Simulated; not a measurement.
# Li on the 1x1 (100) surface of rock-salt MgO (cut with top plane Mg + O), one in a 2x2 cell, started at the site 'bridge Mg-O (span 2.1 Å)'

Host crystal: rock-salt MgO, with a band gap (PBE, scalar-relativistic without spin-orbit coupling).

Calculation: PBE (plane waves to 420 eV, PAW).

Slab: 33 atoms, 6.4 Å thick at the start under the adsorbate (thin: gaps and levels are the slab's own); k 3x3x1, smearing 0.01 eV, dipole-corrected; 16 atoms held, the rest relaxed; held to the start's symmetry, so lower structures may exist; spin-polarised, ending with about 0.1 μB a cell, a value that depends on the mesh; orders that need a larger cell were not tried, no spin-orbit, no U, no dispersion correction. The slab shows no gap over 0.04 eV on its mesh. At the end it sits on top of an O atom, its only close neighbour, with 4 Mg further off at about 3.02 Å. In PBE it is, or lies within 0.03 eV of, the lowest of the starts that converged.

The adsorption energy against an atom of bcc Li comes out as 902 meV, the change of the step from the bottom to the top vacuum level, against the clean slab is 1.25 eV and the energy released by relaxation is 0.57 eV. The height of the binding atom over the mean of the host atoms within 0.3 Å of the top one comes out as 3.921 bohr and the nearest host atoms of the binding atom is O at 1.85 Å, Mg at 3.02 Å, Mg at 3.02 Å. The largest move of a host atom is 0.22 Å and the note is in the relaxation the adsorbate left its starting site by 1.1 Å. The cost is about 10 core-minutes (a rough figure).

A negative adsorption energy means that the adsorbate is more stable on the surface than in its reference.
